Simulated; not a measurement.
A 16-atom cell of (Zn,Cd)S started in the wurtzite structure, site fractions Zn 0.125, Cd 0.875, short-range order -0.14 in the first shell of the mixed sites (0 is random, a negative value favours unlike neighbours), space group Pm at the end. The mixed sublattice has 8 sites.

The mixing enthalpy is taken against the end members in the wurtzite type (which need not be the stable form of ZnS), relaxed in the same cell and mesh.

Computed with PBE (plane waves to 420 eV, PAW). No spin–orbit coupling; PBE gaps are too small against experiment. Its k-point mesh 3×4×4, Fermi–Dirac width 0.01 eV.

```csv
cell,energy at zero smearing (eV)
ZnS,-33781.825
CdS,-73262.646
Cd7ZnS8,-68327.465
```

Work out the mixing enthalpy per mixed site and the interaction parameter Ω of a regular solution.

With x = 7/8 of the second end member, ΔH = [-68327.465 − 1/8 × (-33781.825) − 7/8 × (-73262.646)] / 8 = 10 meV against the separate end members. Ω = ΔH / x(1 − x) = 89 meV.
